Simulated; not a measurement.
YN under load (space group Fm-3m), r2SCAN with spin-orbit coupling, rigid bands. Condition of this run: hydrostatic pressure 2 GPa (the target of the relaxation). Band gap 0.55 eV, N_c = 1.32e19 cm⁻³ and N_v = 2.41e19 cm⁻³ at 300 K, conductivity masses of 0.222 mₑ (electrons) and 0.585 mₑ (holes). Take k_BT = 0.02585 eV.

Question: Find the intrinsic carrier density and the intrinsic Fermi level.

Answer: n_i = √(N_c N_v) exp(−E_g/2k_BT) = 1.78e19 × exp(−10.64) = 4.3e14 cm⁻³. The level lies (k_BT/2) ln(N_v/N_c) = 8 meV from mid-gap (positive towards the conduction band). Each 0.1 eV added to the gap lowers n_i by a factor of 6.9.

Question: A film of it is 5 nm thick. Estimate the confinement energies in an infinite well.

Answer: ħ²π²/(2m t²) = 0.376 eV·nm²/(m/mₑ × t²) gives 67.8 meV for electrons and 25.7 meV for holes, so the gap would widen to about 0.64 eV. Finite barriers and nonparabolic bands lower this, and with several valleys or bands the heaviest mass along the normal sets the lowest level, not this average.

Question: What thermal injection velocity √(2k_BT/πm) limits a ballistic channel?

Answer: 1.14e7 cm/s for electrons and 7.03e6 cm/s for holes, a ratio of √(m_h/m_e) = 1.62, for dilute carriers.

Rigid bands with the computed gap; masses take one relaxation time for all states.
